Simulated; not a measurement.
# A constructed model of the (111) surface of fcc Pt, a layer of Mo in place of the third plane (bottom of the slab: a bare face, its two planes held)

All values below come from PBE (plane waves to 420 eV, PAW).

Slab: 6 atoms, 11.7 Å thick at the start; k 15x15x1, smearing 0.1 eV, dipole-corrected; 2 atoms held, the rest relaxed; start symmetry kept, larger cells not searched; no spin, no spin-orbit, no U. In PBE it is, or lies within 0.01 eV a 1x1 cell of, the lowest of the 2 structures of its composition computed so far; larger cells were not tried.

```yaml
work_function_of_the_top_face: 5.76 eV
energy_released_by_relaxation: 0.32 eV (from a start with the Mo layer set further from its neighbouring planes than Pt planes are from each other, not from bulk Pt positions)
cost: about 3 core-minutes (a rough figure)
```
